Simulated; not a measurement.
A junction of AgCl and AgBr (rock salt type) with the (001) plane, the lattice of AgBr, plain interfaces has a valence offset of -0.14 eV and a conduction offset of -0.33 eV (AgBr less AgCl; cell of 6/6 layers).

Plane-wave PAW runs of the program at 420 eV without spin–orbit coupling: superlattices relaxed at PBE give the line-up of the potential, and HSE06 the edges of the strained bulks, on coarser meshes and at the points of PBE's edges. Conduction edges are the lowest valleys, and lattices are PBE's, which mostly lie over measured ones. Materials are held in the type named, stable or not, and perovskites are cubic and untilted by symmetry.

The pair is picked from cases where an offset moves by 0.05 eV or more; larger jumps than 0.2 eV per 1 % of strain, or 0.6 eV, are left out as doubtful line-ups.

How do they change on going to the (110) plane (cell of 7/7 layers)?

The valence offset moves by +0.22 eV to +0.08 eV, and the conduction offset moves by +0.26 eV to -0.07 eV; the alignment goes from staggered or broken to straddling.
